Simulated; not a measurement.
## GaCuSe2, response to strain

Take GaCuSe2 in the chalcopyrite structure (space group I-42d, No. 122; a = 5.672 Å, c = 11.263 Å) as the base. Axes: x, y, z lie along a, b, c of the conventional cell.

Strains are applied to the cell and any free atomic positions relax.

All numbers come from Kohn–Sham DFT with the PBE functional, run with PAW and 420 eV plane waves, no SOC, earlier PAW set.

Candidates:
(a) strain tensor (xx, yy, zz, yz, xz, xy) = (−1.18, +1.95, +0.18, −0.11, −1.17, +0.15) %
(b) uniaxial strain ε_xx = +5.25 %
(c) isotropic strain −4.51 %
(d) isotropic strain +2.61 %

Notes on the quantities. energy relative to the base: free energy F.

**Question.** Order them by energy relative to the base, lowest first.

**Answer.** (a) strain tensor (xx, yy, zz, yz, xz, xy) = (−1.18, +1.95, +0.18, −0.11, −1.17, +0.15) % (+3.2 meV/atom), (b) uniaxial strain ε_xx = +5.25 % (+16 meV/atom), (d) isotropic strain +2.61 % (+24 meV/atom), (c) isotropic strain −4.51 % (+93 meV/atom)

No phonon test of stability was made. All final runs are without spin polarisation.
